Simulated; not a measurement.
## ZnS (P3m1, No. 156, 28 atoms in the cell; start mp-556815; a measured phase of this formula has another space group): lattice parameter a by level of theory

No measured value is used here.

| level (code) | value (Å) |
|---|---|
| PBE | ___ |
| PBEsol | 3.785 |
| r²SCAN+rVV10 | 3.794 |

Question: Fill in the missing entries.

Answer: 
- PBE, value (Å): 3.847

PBE: the relaxation could not lower the start's symmetry, so the cell can be a saddle point above a distorted one. Cutoffs differ between the levels. The program's density-functional and Hartree–Fock values are scalar-relativistic unless marked +SOC, with PAW data made under PBE.

A start named mp-… is a Materials Project structure, which need not be a measured phase.
